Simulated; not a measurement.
Take BaHfO₃ in the cubic perovskite structure (space group Pm-3m, No. 221; a = 4.206 Å) as the base. Axes: x, y, z lie along the cube axes.

Computed with PBE (PAW; 420 eV plane waves; without spin-orbit coupling).

For the base:

| Item | Result |
|---|---|
| Smallest direct gap | 3.76 eV |
| Band gap | 3.62 eV |

Perturbation: the cell is stretched by 0.60 % along z with no lateral relaxation, atoms relaxed at fixed cell.

Problem. How does this affect the smallest direct gap, band gap and stress?

Solution. The smallest direct gap decreases by 0.02 eV, from 3.76 eV to 3.74 eV; the band gap falls by 0.03 eV (3.62 eV → 3.59 eV); the stress (xx, yy, zz, yz, xz, xy; compression positive) amounts to (-0.47, -0.47, -1.79, 0.00, 0.00, 0.00) GPa.

Spin-orbit coupling, missing from the scalar runs, can matter with Hf. The cells carry an imposed strain or load. Stability against distortions was not tested.
